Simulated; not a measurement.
Given:

```
CELL_PARAMETERS angstrom
      3.76945     0.00000     0.00000
     -1.88473     3.26444     0.00000
      0.00000     0.00000    15.96132
ATOMIC_POSITIONS crystal
  Ga 0.33333 0.66667 0.17167
  Ga 0.66667 0.33333 0.67167
  Ga 0.66667 0.33333 0.82833
  Ga 0.33333 0.66667 0.32833
  Se 0.33333 0.66667 0.60153
  Se 0.66667 0.33333 0.10153
  Se 0.66667 0.33333 0.39847
  Se 0.33333 0.66667 0.89847
```

No spin polarisation.

Hole doping at 5.0×10^21 cm⁻³ (0.982 per cell), with a uniform compensating background at fixed cell and a 300 K Fermi–Dirac width.

The values are results of PBE-D3(BJ) (PAW; 420 eV plane waves; scalar-relativistic without spin-orbit coupling), not measurements. k-mesh 14×14×3 (Γ-centred); smearing 0.0259 eV (Fermi–Dirac).

Task: Predict the Fermi level from band edge, gap between the host's bands and gap character.

Result: The Fermi level relative to the doped band's edge (positive inside the band; to 0.05 eV) is +1.05 eV. The gap between the host's bands is 0.83 eV. The gap character comes out as direct at Γ.

Carriers are added with a uniform compensating background; total energy and stress of such cells depend on the potential's zero and are not compared; many-body gap narrowing is missing at this level. No phonon test of stability was made. The cell was made from GaSe in the beta-GaS type structure (space group P6_3/mmc, No. 194; layered, stacked along the Cartesian z axis) by this change: holes 5.0×10^21 cm⁻³.
